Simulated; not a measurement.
**AlAs: uniaxial strain ε_xx = −1.28 %**

The parent structure is AlAs in the zinc blende structure (space group F-43m, No. 216; a = 5.677 Å). Axes: x, y, z lie along the cube axes.

Modification: uniaxial strain ε_xx = −1.28 %, all other strain components held at zero; the atoms relax in the strained cell.

Method: r2SCAN (plane waves to 500 eV, PAW, without spin-orbit coupling), earlier PAW set. k-mesh 10×10×10 (Γ-centred); smearing 0.05 eV (Fermi–Dirac).

| quantity | base | changed | shift |
|---|---|---|---|
| volume per atom | 22.86 Å³ | 22.57 Å³ | -0.29 Å³ |
| space group | F-43m (No. 216) | I-4m2 (No. 119) | – |
| shortest interatomic distance | 2.458 Å | 2.448 Å | -0.010 Å |
| energy relative to the base (free energy F) | 0 meV/atom | +1.4 meV/atom | +1.4 meV/atom |
| pressure (mean of the normal stresses, compression positive) | 0.00 GPa | 1.00 GPa | +1.00 GPa |
| band gap | 1.81 eV | 1.71 eV | -0.107 eV |
| gap character | – | indirect, Γ → M | – |
| electron mass | 0.82 mₑ along k, 0.24 mₑ across (at X) | 0.81 mₑ along k, 0.24 mₑ across (at X) | – |
| hole mass | – | 0.14 mₑ along x, 0.47 mₑ across (at Γ) | – |
| valence-band top at Γ (three highest levels, from the VBM) | 0.00, 0.00, 0.00 eV | 0.00, -0.06, -0.06 eV | – |
| stress (xx, yy, zz, yz, xz, xy; compression positive) | – | (1.51, 0.74, 0.74, 0.00, 0.00, 0.00) GPa | – |

Cost of the whole job for the changed cell (relaxation, final SCF and bands): roughly 23 core-seconds.

Effective masses come from finite differences of ±0.01 Å⁻¹. Along k means along the line from Γ to the band edge. No phonon test of stability was made. Labels are those of the standard path for the cell's own space group.

The program is a first-principles code.
